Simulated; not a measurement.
Base system: Si in the diamond structure (space group Fd-3m, No. 227).

```
Si
1.0
    0.00000     2.73515     2.73515
    2.73515     0.00000     2.73515
    2.73515     2.73515     0.00000
Si
2
Direct
  0.00000   0.00000   0.00000
  0.25000   0.25000   0.25000
```

Cartesian axes are those of the cell as printed.

Level of theory: PBE (plane waves to 420 eV, PAW, scalar-relativistic without spin-orbit coupling).

Strains are applied to the cell and any free atomic positions relax.

One change was made to it. Results:

| quantity | base | after |
|---|---|---|
| band gap | 0.61 eV | 0.56 eV |
| valence-band top at Γ (three highest levels, from the VBM) | 0.00, 0.00, 0.00 eV | 0.00, -0.05, -0.10 eV |
| smallest direct gap | 2.55 eV | 2.44 eV |

Q: What was done to the base?
A. tensor shear ε_xy = +0.57 %
B. tensor shear ε_xy = +1.14 %
C. tensor shear ε_xy = +1.71 %
D. tensor shear ε_xy = +0.86 %

A: A, tensor shear ε_xy = +0.57 %. For comparison, the valence-band top at Γ in the other runs: tensor shear ε_xy = +1.71 % gives 0.00, -0.16, -0.30 eV; tensor shear ε_xy = +0.86 % gives 0.00, -0.08, -0.15 eV; tensor shear ε_xy = +1.14 % gives 0.00, -0.11, -0.20 eV.

Stability against distortions was not tested.

The program is a quantum-chemistry and plane-wave code.
